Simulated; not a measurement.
System: SiC3 (model structure, P-4m2, No. 115, 4 atoms in the cell). Method: dielectric-dependent PBEsol hybrid (plane waves, PAW).

Settings: plane-wave cutoff 460 eV, 10×10×6 k mesh (along the axes of the cell as run), Fermi–Dirac smearing 0.01 eV, exact-exchange fraction 0.138 as found, scalar-relativistic PAW data made under PBE.

Cell (relaxed with PBEsol):

```yaml
crystal:
  lattice:
    - [2.78302, 0.00000, 0.00000]
    - [0.00000, 2.78302, 0.00000]
    - [0.00000, 0.00000, 4.09694]
  atoms:
    - { symbol: C, position: [0.00000, 0.00000, 0.00000] }
    - { symbol: C, position: [0.00000, 0.50000, 0.78940] }
    - { symbol: Si, position: [0.50000, 0.50000, 0.50000] }
    - { symbol: C, position: [0.50000, 0.00000, 0.21060] }
```

Q: What does this level give for the band gap and smallest direct gap on the k points sampled?

A: 
* **band gap**: 2.09 eV (indirect)
* **smallest direct gap on the k points sampled**: 2.62 eV

Note: the relaxation could raise the start's symmetry but not lower it, so the cell can be a saddle point; cell and atoms aren't relaxed at this level (largest force component 0.08 eV/Å, pressure -2.8 GPa).

Cost on a shared machine: roughly 4 core-minutes.

A model structure was made by putting elements into a prototype or built by hand; it is no filed structure, need not be a known phase, and can be a saddle point held by its symmetry.
